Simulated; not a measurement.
We consider SiS2 (Ibam, No. 72), described by HSE06 (PAW).

Numerical settings: plane-wave cutoff 460 eV, 6×6×6 k mesh, Fermi–Dirac smearing 0.01 eV, scalar-relativistic PAW data made under PBE.

Cell (measured lattice):

S2Si is taken in the orthorhombic space group Ibam (No. 72), Pearson symbol oI12. Lattice parameters: a = 5.564 Å, b = 9.545 Å, c = 5.552 Å, α = β = γ = 90.00°. S on 8j is coordinated by 2 Si at 2.133 Å (bent). Si on 4a is surrounded by 4 S at 2.133 Å (tetrahedral). (Neighbours: up to the widest gap in distance over summed covalent radii, below 1.35, at either atom.)
(The calculation used a cell of 6 atoms; values per cell refer to that cell.)

**Question.** Give the computed band gap, smallest direct gap on the k points sampled and Γ–Γ gap.

**Answer.** 
- band gap: 3.88 eV (indirect)
- smallest direct gap on the k points sampled: 4.24 eV
- Γ–Γ gap: 5.14 eV

Note: cell and atoms aren't relaxed at this level (largest force component 0.11 eV/Å, pressure 0.6 GPa).

The computed numbers hold no vibrational or temperature effects.

The program is a first-principles code.
